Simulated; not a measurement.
Base system: MoN in the rock salt structure (space group Fm-3m, No. 225; a = 4.337 Å; a model cell, its experimental status unchecked; relaxed with 0.1 eV smearing). Axes: x, y, z lie along the cube axes.

(Cell as relaxed with PBE.)

Levels (PAW): PBE (420 eV, no spin-orbit coupling); PBEsol (420 eV, scalar-relativistic without spin-orbit coupling).

Each level relaxes its own structure.

```tsv
base	PBE	PBEsol
volume per atom	10.20 Å³	9.90 Å³
lattice parameter a	4.337 Å	4.294 Å
band gap	zero	zero
```

Modification: biaxial strain −1.26 %, plane normal [001], relaxed out of plane (Cartesian); in-plane vectors clamped, the third vector and the atoms free.

| quantity | PBE | PBEsol |
|---|---|---|
| energy relative to the base (free energy F) | +6.6 meV/atom | +7.3 meV/atom |
| out-of-plane strain | +0.98 % | +0.90 % |
| shortest interatomic distance | 2.141 Å | 2.120 Å |

PBE's energy relative to the base lies 0.7 meV/atom below PBEsol's; PBE's out-of-plane strain lies 0.08 % above PBEsol's; PBE's shortest interatomic distance lies 0.021 Å above PBEsol's (1.0 %). Neither level is exact; PBEsol is the comparison here, not a measurement.

Whether these cells are dynamically stable was not tested. All final runs are without spin polarisation. An odd electron count without spin: MoN.
